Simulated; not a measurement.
The reference is LiCl in the rock salt structure (space group Fm-3m, No. 225; a = 5.150 Å). Axes: x, y, z lie along the cube axes.

Computed with Kohn–Sham DFT with the PBE functional, run with PAW and 420 eV plane waves, without spin-orbit coupling.

One thing is altered: uniaxial strain ε_zz = +3.00 %, all other strain components held at zero, atoms relaxed at fixed cell.

### Question
Predict the stress tensor and what it implies for the stiffness.

### Answer
Stress of the strained cell less that of the base (GPa, compression positive):
```
  -0.61    0.00    0.00
   0.00   -0.61    0.00
   0.00    0.00   -1.27
```

Then −Δσ_ii/ε with ε = 0.0300 gives secant stiffness values (nonlinear terms included at this strain): C33 ≈ 42 GPa, C13 ≈ 20 GPa and C23 ≈ 20 GPa.

Stability against distortions was not tested.
